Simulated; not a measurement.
# MgSe: biaxial strain +1.00 %, plane normal [001], relaxed out of plane

Base system: MgSe in the rock salt structure (space group Fm-3m, No. 225; a = 5.3913 Å). Axes: x, y, z lie along the cube axes.

Modification: tensile biaxial strain of 1.00 % in the plane normal to [001], as in epitaxy on a mismatched substrate; the out-of-plane cell vector and the atoms relax.

All numbers come from LDA/PAW, no spin-orbit coupling. k-mesh 11×11×11 (Γ-centred); smearing 0.05 eV (Fermi–Dirac).

The space group goes from Fm-3m (No. 225) to I4/mmm (No. 139) and the energy grows by 1.8 meV/atom. The pressure (mean of the normal stresses, compression positive) goes from zero to -0.96 GPa and the band gap shrinks by 0.095 eV (1.72 eV → 1.62 eV). The gap character amounts to indirect, Γ → M and the electron mass changes from 0.49 mₑ along k, 0.23 mₑ across (at X) to 0.47 mₑ along k, 0.24 mₑ across (at X). The valence-band top at Γ (three highest levels, from the VBM) becomes 0.00, 0.00, -0.08 eV (base: 0.00, 0.00, 0.00 eV) and the out-of-plane strain amounts to -0.51 %. The ratio −ε⊥/ε∥ is 0.51 and the mean in-plane stress (compression positive) amounts to -1.4 GPa.

Cost of the whole job for the changed cell (relaxation, final SCF and bands): very roughly 14 core-seconds.

Masses are band curvatures over ±0.01 Å⁻¹ around the edge. Along k means along the line from Γ to the band edge. Whether these cells are dynamically stable was not tested. k-point labels follow each cell's own Brillouin zone.
